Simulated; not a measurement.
Start from AgBr in the rock salt structure (space group Fm-3m, No. 225; a = 5.841 Å).

(Cell as relaxed with PBE.)

Levels (PAW): PBE (420 eV, spin-orbit coupling left out); r2SCAN (500 eV, without spin-orbit coupling).

Each level relaxes its own structure.

```
quantity                         PBE  r2SCAN
-------------------  ---------------  ------
volume per atom             24.91 Å³     ___
lattice parameter a          5.841 Å     ___
band gap                     0.69 eV     ___
gap character        indirect, L → Γ     ___
electron mass                0.19 mₑ     ___
```

Question: Predict the r2SCAN column.

Answer: 
- volume per atom, r2SCAN: 24.19 Å³
- lattice parameter a, r2SCAN: 5.784 Å
- band gap, r2SCAN: 1.29 eV
- gap character, r2SCAN: indirect, L → Γ
- electron mass, r2SCAN: 0.22 mₑ

PBE's volume per atom lies 0.72 Å³ above r2SCAN's (3.0 %); PBE's lattice parameter a lies 0.057 Å above r2SCAN's (1.0 %); PBE's band gap lies 0.60 eV below r2SCAN's; the two agree on the gap character. Neither level is exact; r2SCAN is the comparison here, not a measurement.

Effective masses come from finite differences of ±0.01 Å⁻¹. No phonon test of stability was made.
